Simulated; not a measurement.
**TaN: element substitutions**

The reference is TaN (space group P6/mmm, No. 191; a = 5.202 Å, c = 2.906 Å).

Each row replaces one element on all its sites; cell and atoms are relaxed.

Level of theory: PBEsol/PAW, spin-orbit coupling left out.

```
change      density  c/a ratio
------  -----------  ---------
base    14.26 g/cm³      0.559
N → As  11.64 g/cm³      0.747
N → C   13.72 g/cm³      0.599
Ta → W  15.26 g/cm³      0.563
```

No phonon test of stability was made. As relaxed here, TaAs, TaC and WN are hypothetical phases, not in the database extracts checked. All final runs are without spin polarisation. An odd electron count without spin: TaC and WN. TaAs changed shape or symmetry markedly on relaxing and may have left the parent's structure type. TaAs has a high density of states at the Fermi level and may be magnetic at this level. The TaN cell is an older, idealised model of ordinary ε-TaN: in the real crystal nitrogen sits off these sites and the symmetry is lower. Here symmetry held the atoms on the ideal sites in all four rows.
